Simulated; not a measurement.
Adsorption energy and surface dipole of H on the 1x1 (0001) surface of hcp Ru, one in a 2x2 cell, started at the site 'hollow Ru-Ru-Ru over Ru at depth 2.1 Å', worked from the runs' numbers; total energies count from the potentials' own zero.

The numbers are results of PBE (plane waves to 420 eV, PAW), not measurements.

Model: 17-atom slab, 6.3 Å thick at the start under the adsorbate (thin: gaps and levels are the slab's own), 6x6x1 mesh, Fermi-Dirac 0.1 eV, dipole correction, 8 atoms held, the rest relaxed; held to the start's symmetry, so lower structures may exist; no spin, no spin-orbit, no U, no dispersion correction. At the end it is bonded to 3 Ru. In PBE this state lies 0.03 eV over the lowest of the starts that converged ('hollow Ru-Ru-Ru').

| quantity | value |
|---|---|
| slab with the adsorbate | -94067.008 eV |
| clean slab, same cell and mesh | -94050.528 eV |
| reference, ½ H2(g) | -15.872 eV |
| area of the cell | 25.66 Å² |
| change of the step from the bottom to the top vacuum level | 0.027 eV |

Problem. What is the adsorption energy against this reference?

Solution. E(slab + adsorbate) − E(slab) − E(reference) = -0.61 eV, so in this state the adsorbate is more stable than in the reference, at a coverage of 3.90 a nm².
